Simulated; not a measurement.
A calculation on TaSe₂ (P-3m1, No. 164, 3 atoms in the cell; start mp-11324; undistorted form, which takes a superstructure on cooling) returned lattice constant a 3.405 Å, lattice parameter c 6.099 Å, cohesive energy 6.37 eV/atom.

Which level of theory produced these numbers?
A. PBEsol
B. PBE-D3(BJ)
C. LDA
D. PBE

C, LDA

The others give: PBE-D3(BJ) 3.441 Å, 6.144 Å, 5.70 eV/atom; PBEsol 3.430 Å, 6.278 Å, 5.81 eV/atom; PBE 3.497 Å, 6.965 Å, 5.26 eV/atom.

Unless a cell is named, each level is at its own relaxed cell (LDA 20.41, PBE 24.59, PBE-D3(BJ) 21.00, PBEsol 21.32 Å³/atom).

Caveats: the relaxation could not lower the start's symmetry, so the cell can be a saddle point above a distorted one (PBE-D3(BJ), PBEsol, PBE, LDA). The program's density-functional and Hartree–Fock values are scalar-relativistic unless marked +SOC, with PAW data made under PBE.

A start named mp-… is a Materials Project structure, which need not be a measured phase.
